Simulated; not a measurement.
Ge on the (111) surface of silicon (H on every top atom; a constructed slab, bottom: 1 H on 1 bottom sites), one in a cell of 52 Å², energies for each. Energies are against one atom's share of bulk germanium, not a free atom, so positive values don't mean that the atom is unbound; the lowest value is the strongest binding. They leave out zero-point and thermal terms. Each row is named by its start. The relaxations kept the start's symmetry (threefold for the top and hollow sites, one mirror plane for the bridge), so germanium couldn't slide sideways off the top and hollow sites, and these needn't be true minima. All runs started and ended without magnetic moments; spin-polarized states, which could shift the order of the sites, weren't tried.

These are PBE (plane waves to 420 eV, PAW) values and carry that method's errors.

Question: Which start gives the strongest binding in these non-magnetic runs?
A) top H
B) bridge H-H (span 3.9 Å)
C) hollow H-H-H over Si at depth 2.3 Å
D) hollow H-H-H over Si at depth 5.4 Å

Answer: B, bridge H-H (span 3.9 Å). Adsorption energies: bridge H-H (span 3.9 Å) 2.64 eV; hollow H-H-H over Si at depth 5.4 Å 3.02 eV; hollow H-H-H over Si at depth 2.3 Å 3.13 eV; top H 3.22 eV.
